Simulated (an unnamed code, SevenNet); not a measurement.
## PtGe2 (Pnnm, No. 58; start mp-1543): properties by level of theory

| level (code) | volume per atom (Å³/atom) | enthalpy of formation (eV/atom) |
|---|---|---|
| SevenNet-0 (SevenNet) | 18.36 | ___ |
| SevenNet-l3i5 (SevenNet) | 18.25 | -0.351 |
| LDA (unnamed code) | 17.06 | -0.385 |
| PBEsol (unnamed code) | ___ | -0.382 |
| PBE-D3(BJ) (unnamed code) | 17.57 | -0.354 |
| PBE-D4 (unnamed code) | 17.61 | -0.356 |

Task: Some entries are withheld; supply them.

Result: 
- SevenNet-0 (SevenNet), enthalpy of formation (eV/atom): -0.371
- PBEsol (unnamed code), volume per atom (Å³/atom): 17.43

Caveats: the relaxation could not lower the start's symmetry, so the cell can be a saddle point above a distorted one (SevenNet-0, SevenNet-l3i5, LDA, PBEsol, PBE-D3(BJ), PBE-D4). The unnamed code's density-functional and Hartree–Fock values are scalar-relativistic unless marked +SOC, with PAW data made under PBE.

A start named mp-… is a Materials Project structure, which can be a computed phase never made.
